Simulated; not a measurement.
Reference: Sc3InN (Pm-3m), PBEsol, DFPT electron-phonon coupling, linearised Boltzmann equation (plane waves, PAW, scalar-relativistic); geometry: relaxed with this functional, without spin-orbit coupling.

```cif
data_InNSc3
_chemical_formula_sum 'Sc3 In1 N1'
_space_group_name_H-M_alt 'P 1'
_space_group_IT_number 1
_cell_length_a 4.41539
_cell_length_b 4.41539
_cell_length_c 4.41539
_cell_angle_alpha 90.000
_cell_angle_beta 90.000
_cell_angle_gamma 90.000
loop_
_space_group_symop_operation_xyz
  'x, y, z'
loop_
_atom_site_label
_atom_site_type_symbol
_atom_site_fract_x
_atom_site_fract_y
_atom_site_fract_z
_atom_site_occupancy
Sc1 Sc 0.50000 0.50000 0.00000 1
Sc2 Sc 0.00000 0.50000 0.50000 1
Sc3 Sc 0.50000 0.00000 0.50000 1
In1 In 0.00000 0.00000 0.00000 1
N1 N 0.50000 0.50000 0.50000 1
```

| Item | Result |
|---|---|
| resistivity at 300 K | 19.5 μΩ·cm |

Replace Sc by La on the same sites and relax. What happens?

La3InN (Pm-3m): volume per atom 17.2 to 26.0 Å³; resistivity at 300 K rises (19.5 μΩ·cm to 33 μΩ·cm).

Replace Sc by Lu on the same sites and relax. What happens?

Lu$_{3}$InN (Pm-3m): volume per atom 17.2 to 19.7 Å³; resistivity at 300 K rises (19.5 μΩ·cm to 21 μΩ·cm).

Moves up to 5 % count as about the same. Metals; harmonic phonons alone scatter; means over directions. Halving the electron mesh moves these values by up to 2 %; q meshes are mostly untested. Spin-orbit coupling is left out.

Formula and space group known from diffraction (Crystallography Open Database), not checked to be the room-temperature form: La3InN (Pm-3m), Lu3InN (Pm-3m), Sc3InN (Pm-3m). The missing spin-orbit coupling matters most for Lu3InN (Pm-3m).
